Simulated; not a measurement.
# Mo on the Zr site (Mo_Zr) in metastable polar orthorhombic ZrO2

These are PBE, PAW (plane waves to 420 eV) values and carry that method's errors. Cell: 96 sites, 2×2×2 repeats of a cell of 12 atoms; final energies on a 2×2×2 shifted mesh. Site at the start: the Zr site. Energies of charged states are corrected for periodic images (point charge plus alignment at distant sites). Dielectric constants: PBE linear response of the host. These values are not converged in cell size to better than tenths of an eV.  Spin–orbit coupling is left out. Each state is the lowest found from its start.

Formation energies E_f are given with the Fermi level at the valence-band maximum. Chemical conditions: Zr-rich (Δμ(Zr) = 0.00 eV, Δμ(Mo) = -0.21 eV, bounded by ZrMo2 (Fd-3m); only phases computed here count, gases as isolated molecules at 0 K). Reference phases: Mo: bcc Mo, Zr: hcp Zr.

Charges with a result: +2, +1, 0, −1. Others weren't obtained, and one of them could lie lower, also by skipping a charge.

| charge | moment (μB) | point group | largest move off a lattice site (Å) | image correction with alignment (eV) | E_f, Zr-rich (eV) | above the lowest spin state (eV) |
|---|---|---|---|---|---|---|
| +2 | not spin-polarised | C1 | 0.34 | 0.17 | 2.12 | 0.00 |
| +1 | 1.0 | C1 | 0.30 | 0.04 | 3.86 | 0.00 |
| 0 | 2.0 | C1 | 0.11 | 0.00 | 5.85 | 0.00 |
| 0† | not spin-polarised | – | 0.12 | 0.00 | 6.59 | 0.74 |
| −1 | 1.0 | C1 | 0.26 | 0.07 | 9.22 | 0.00 |
| −1 | 1.0 | C1 | 0.26 | 0.07 | 9.22 | 0.00 |

† A state of higher energy that isn't settled.

Point groups are those of the whole cell at tolerances of 0.03 and 0.1 Å ("near" where only the looser one holds); none is given for unsettled states.

Starting moments that weren't kept: charge −1 began with 3 μB and ended with 1.0.

Transition levels above the valence-band maximum: ε(+2/+1) = 1.74 eV; ε(+1/0) = 1.99 eV; ε(0/−1) = 3.37 eV. On the lower envelope of the bound states, inside the gap: (+2/+1) at 1.74 eV; (+1/0) at 1.99 eV; (0/−1) at 3.37 eV.

Flagged in the runs: a host whose relaxation on this sampling wasn't shown to rest, a strain field that reaches the edge of the cell.

All states together cost around 16 core-hours (rough).
